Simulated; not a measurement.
Troubleshooting the program: a failed run on MnO (Fm-3m, 4 atoms in the cell). The aim is a self-consistent single point with DFT, revPBE, plane waves, PAW files made with PBE.

Cell that was meant: a = 5.4379 Å, b = 5.4379 Å, c = 5.4379 Å, α = 33.56°, β = 33.56°, γ = 33.56°.

Part of the input:

Input:
```yaml
magnetization:
  spin_polarized: true
scf:
  self_checks: low
output:
  forces: true
  eigenvalues: true
```

Log, with long lists cut:

```
Error: YAML parse error: `scf.occupations.method` is required: fixed only where the cell keeps a band gap throughout the run, explicit beside scf.occupations.values (under evaluate: without them), else a smearing such as fermi_dirac (scf.occupations.width is optional; its entry in the input reference gives the default)
```

Problem. From the messages shown, name the fault and mend the input.

Solution. The fault is no occupation method given. This program has no default for the filling of the bands. To fix it, state the occupation method. The program stopped before any SCF iteration.

An input that runs soundly differs in these lines (not the only fix; some lines may just follow from the change or write a value another way):
```diff
+  occupations: { method: fermi_dirac, width: 0.0037 Ry }
```

With that input, the run converged in 9 iterations: free energy E − TS (on the zero of these files) -8942.0493 eV; pressure 3.81 GPa; size of the cell's spin moment 0.00 μB, as the two Mn moments of about 4.07 μB are antiparallel (DFT, revPBE, plane waves, PAW files made with PBE).

On the sound input: the starting cell has typed, rounded lattice constants, without a prior relaxation at this level. The magnetic order is antiferromagnetic, as reached from the typed start (5 and -5 μB on the two Mn atoms); others were not searched systematically. With a pressure of about 4 GPa the cell is away from its equilibrium volume at this level. The program's pressure includes its estimate of the finite-basis (Pulay) stress.
